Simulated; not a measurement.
**silicon: the defect Si vacancy + Si vacancy + Ge interstitial**

These are PBE, PAW (plane waves to 420 eV) values and carry that method's errors. Cell: 64 sites, 2×2×2; final energies on a 2×2×2 shifted mesh. Sites at the start: the Si site; Si 2.37 Å away; midway between the emptied sites. Finite-size correction: monopole term and site-potential alignment. Dielectric constants: PBE linear response of the host. Host gap at this level: 0.61 eV. These values are not converged in cell size to better than tenths of an eV. Levels are measured in PBE's own, too narrow, gap. Spin–orbit coupling is left out. Each state is the lowest found from its start.

Formation energies E_f are given with the Fermi level at the valence-band maximum. Chemical conditions: host crystal and elements as references (Δμ(Si) = 0.00 eV, Δμ(Ge) = 0.00 eV; Ge taken from its element, since no compound that bounds it was computed at this level; only phases computed here count, gases as isolated molecules at 0 K). Reference phases: Ge: germanium, Si: silicon.

| charge | moment (μB) | largest move off a lattice site (Å) | image correction with alignment (eV) | E_f, host crystal and elements as references (eV) | above the lowest spin state (eV) |
|---|---|---|---|---|---|
| +1† | 1.0 | 0.04 | -0.04 | – | 0.00 |
| 0† | not spin-polarised | 0.14 | 0.00 | 3.24 | 0.00 |
| 0† | 0.0 | 0.14 | 0.00 | 3.24 | 0.00 |
| −1† | 1.0 | 0.24 | 0.26 | – | 0.00 |
| −2† | not spin-polarised | 0.39 | 0.73 | – | 0.00 |

† Not settled in this cell, so no level is given: charge +1: a level filled in part, level within 0.1 eV of a band edge or past it; charge 0: carriers not clearly localised; charge −1: a level filled in part, carriers not clearly localised, level within 0.1 eV of a band edge or past it; charge −2: carriers not clearly localised, level within 0.1 eV of a band edge or past it.

Starting moments that weren't kept: charge 0 began with 2 μB and ended with 0.0.

All states together cost roughly 2.1 core-hours.
